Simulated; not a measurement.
A periodic cell of LiH (rock salt) whose third vector is tilted, so that it holds one planar fault; atoms relaxed along the normal.

```
CELL_PARAMETERS angstrom
      2.83340     0.00000     0.00000
     -1.41670     2.45380     0.00000
      2.12505     0.00000    13.88078
ATOMIC_POSITIONS crystal
  Li 0.28624 0.00000 0.95169
  H  0.84003 0.00000 0.21330
  Li 0.23803 0.66667 0.12707
  H  0.04976 0.66667 0.37809
  Li 0.44782 0.33333 0.29179
  H  0.62874 0.33333 0.05058
  Li 0.65752 0.00000 0.45664
  H  0.46921 0.00000 0.70772
  Li 0.86722 0.66667 0.62148
  H  0.67891 0.66667 0.87256
  Li 0.07705 0.33333 0.78616
  H  0.25948 0.33333 0.54291
```

k-points: Γ-centred 11×11×2 mesh; occupations: Fermi-Dirac, 0.050 eV; spin polarisation not allowed. Spin-orbit coupling is left out.

By how much is the crystal slipped, and what fault energy does PBE give against the unslipped cell?

On the {111} plane the upper crystal moved by 9/12 of 1/2<110>, a shift of (2.13, 0.00) Å; the fault energy is 408 mJ/m² at the held height of the stack.
